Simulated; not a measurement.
# GaSe: response to strain

Take GaSe in the beta-GaS type structure (space group P6_3/mmc, No. 194; layered, stacked along the Cartesian z axis) as the base.

```yaml
crystal:
  lattice:
    - [3.76901, 0.00000, 0.00000]
    - [-1.88451, 3.26406, 0.00000]
    - [0.00000, 0.00000, 15.95971]
  atoms:
    - { symbol: Ga, position: [0.33333, 0.66667, 0.17345] }
    - { symbol: Ga, position: [0.66667, 0.33333, 0.67345] }
    - { symbol: Ga, position: [0.66667, 0.33333, 0.82655] }
    - { symbol: Ga, position: [0.33333, 0.66667, 0.32655] }
    - { symbol: Se, position: [0.33333, 0.66667, 0.59959] }
    - { symbol: Se, position: [0.66667, 0.33333, 0.09959] }
    - { symbol: Se, position: [0.66667, 0.33333, 0.40041] }
    - { symbol: Se, position: [0.33333, 0.66667, 0.90041] }
```

Cartesian axes are those of the cell as printed.

Strains are applied to the cell and any free atomic positions relax; under biaxial strain the out-of-plane vector relaxes too.

All numbers come from plane-wave PAW DFT at the PBE-D3(BJ) level (unnamed code 420 eV), no spin-orbit coupling.

Notes on the quantities. pressure: mean of the normal stresses, compression positive.

```json
[
 {"case": "base", "band gap": "0.87 eV", "shortest interatomic distance": "2.444 Å", "pressure": "0.00 GPa", "space group": "P6_3/mmc (No. 194)"},
 {"case": "biaxial strain −2.13 %, plane normal [001], relaxed out of plane", "band gap": "(withheld)", "shortest interatomic distance": "2.439 Å", "pressure": "1.74 GPa", "space group": "P6_3/mmc (No. 194)"},
 {"case": "biaxial strain −2.04 %, plane normal [001], relaxed out of plane", "band gap": "1.21 eV", "shortest interatomic distance": "2.440 Å", "pressure": "1.66 GPa", "space group": "P6_3/mmc (No. 194)"},
 {"case": "isotropic strain +1.96 %", "band gap": "0.62 eV", "shortest interatomic distance": "2.457 Å", "pressure": "-1.71 GPa", "space group": "P6_3/mmc (No. 194)"},
 {"case": "isotropic strain +2.81 %", "band gap": "0.53 eV", "shortest interatomic distance": "2.462 Å", "pressure": "(withheld)", "space group": "P6_3/mmc (No. 194)"},
 {"case": "uniaxial strain ε_xx = −5.60 %", "band gap": "1.06 eV", "shortest interatomic distance": "2.432 Å", "pressure": "2.77 GPa", "space group": "Cmcm (No. 63)"},
 {"case": "uniaxial strain ε_xx = −1.60 %", "band gap": "1.03 eV", "shortest interatomic distance": "2.440 Å", "pressure": "0.71 GPa", "space group": "Cmcm (No. 63)"}
]
```

### Question
Fill in the withheld entries from the trend.

### Answer

- biaxial strain −2.13 %, plane normal [001], relaxed out of plane, band gap: 1.22 eV
- isotropic strain +2.81 %, pressure: -2.29 GPa

Whether these cells are dynamically stable was not tested.
